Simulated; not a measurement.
## A short convergence ladder for Cr (Im-3m, 2 atoms in the cell)

```
Cr
1.0
    2.87136     0.00000     0.00000
    0.00000     2.87136     0.00000
    0.00000     0.00000     2.87136
Cr
2
Direct
  0.00000   0.00000   0.00000
  0.50000   0.50000   0.50000
```
Moments meant for the start (each program seeds them in its own way; μB, in the order of the atoms Cr Cr): 1.5 -1.5.

Base method: PBE (plane waves, PAW).

Base settings: basis.ecutwfc = 420 eV; kpoints.mp_grid.grid = 11 11 11; hamiltonian.xc = pbe; hamiltonian.pseudopotentials = {kind: paw} (the program's default PAW files); magnetization.spin_polarized = true; scf.occupations.method = fermi_dirac; scf.occupations.width = 0.1 eV.

The count of work is k-points × plane waves × bands × iterations; it is no time. Core times come from one kind of shared machine, to one figure; runs under 30 s give none.

**The size of a vacancy's supercell**

On Cr (Im-3m, 4 atoms in the cell), and larger cells.

Steps: 2 x 1 x 1 supercell, one Cr atom taken out, nothing relaxed; 2 x 2 x 1 supercell, one Cr atom taken out, nothing relaxed; and so on, with the mesh thinned in proportion.

Only quantities that move along the ladder and can be compared are tabulated.

| atoms | unrelaxed vacancy energy (eV) | count of work / last | core time / last (rough) |
|---|---|---|---|
| 4 | 2.451 | 0.070 | – |
| 8 | 2.884 | 0.19 | 0.1 |
| 16 | 3.070 | 0.26 | 0.2 |
| 24 | 3.036 | 1.0 | 1 |

Smallest size that holds the unrelaxed vacancy energy within 0.1 eV of the last step, with all finer ones: 16, at 0.26 of the last step's count of work and about 0.2 of the last step's time; the step before is off by 0.15 eV.

On the base run: the starting cell has typed, rounded lattice constants, without a prior relaxation at this level. Its lattice was rescaled by up to half a per cent. The magnetic order is the one reached from the typed start; others were not searched systematically.

Keys are those of the program.
